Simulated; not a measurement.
Consider KI in the rock salt structure (space group Fm-3m, No. 225; a = 7.0056 Å). Axes: x, y, z lie along the cube axes.

Method: PBEsol/PAW, without spin-orbit coupling.

For the base:

Band gap: 3.87 eV
Valence-band top at Γ: 0.00, 0.00, 0.00 eV

The change: the cell is compressed by 1.50 % along z with no lateral relaxation, atoms relaxed at fixed cell.

Problem. Estimate the effect on the stress.

Solution. The stress (xx, yy, zz, yz, xz, xy; compression positive) comes out as (0.06, 0.06, 0.50, 0.00, 0.00, 0.00) GPa.

Problem. Predict the new band gap.

Solution. The band gap grows by 0.03 eV, from 3.87 eV to 3.90 eV.

Problem. Estimate the effect on the energy relative to the base.

Solution. The energy goes up by 1.0 meV/atom.

Problem. Estimate the effect on the valence-band top at Γ.

Solution. The valence-band top at Γ (three highest levels, from the VBM) goes from 0.00, 0.00, 0.00 eV to 0.00, -0.01, -0.01 eV.

Spin-orbit coupling, missing from the scalar runs, can matter with I. The cells carry an imposed strain or load. No phonon test of stability was made.
